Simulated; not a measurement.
A structure of GaN 3C slid on a shuffle plane (in a parent form that need not be the stable one) off equilibrium:

```yaml
crystal:
  lattice:
    - [3.21627, 0.00000, 0.00000]
    - [-1.60813, 2.78537, 0.00000]
    - [0.00000, 1.48553, 15.75644]
  atoms:
    - { symbol: Ga, position: [0.00000, 0.00000, 0.00000] }
    - { symbol: N, position: [0.96667, 0.93333, 0.12500] }
    - { symbol: Ga, position: [0.28889, 0.57778, 0.16667] }
    - { symbol: N, position: [0.25555, 0.51111, 0.29167] }
    - { symbol: Ga, position: [0.57778, 0.15556, 0.33333] }
    - { symbol: N, position: [0.54444, 0.08889, 0.45833] }
    - { symbol: Ga, position: [0.86667, 0.73333, 0.50000] }
    - { symbol: N, position: [0.83333, 0.66667, 0.62500] }
    - { symbol: Ga, position: [0.15555, 0.31111, 0.66667] }
    - { symbol: N, position: [0.12222, 0.24444, 0.79167] }
    - { symbol: Ga, position: [0.44444, 0.88889, 0.83333] }
    - { symbol: N, position: [0.67778, 0.35556, 0.95833] }
```

All values below come from PBE (plane waves to 420 eV, PAW). Scalar-relativistic, without spin–orbit coupling. Its k-point mesh 9×9×2, Fermi–Dirac width 0.01 eV.

Question: What forces act on the atoms (eV/Å, in the order given)?

Answer: 
| atom | Fx | Fy | Fz |
|---|---|---|---|
| Ga1 | 0.000 | 0.208 | 0.166 |
| N2 | 0.000 | -0.062 | 0.247 |
| Ga3 | 0.000 | 0.009 | -0.187 |
| N4 | 0.000 | -0.005 | 0.174 |
| Ga5 | 0.000 | 0.001 | -0.171 |
| N6 | 0.000 | 0.000 | 0.170 |
| Ga7 | 0.000 | 0.002 | -0.174 |
| N8 | 0.000 | 0.010 | 0.149 |
| Ga9 | 0.000 | -0.013 | -0.206 |
| N10 | 0.000 | -0.071 | 0.075 |
| Ga11 | 0.000 | 0.580 | 0.441 |
| N12 | 0.000 | -0.658 | -0.684 |
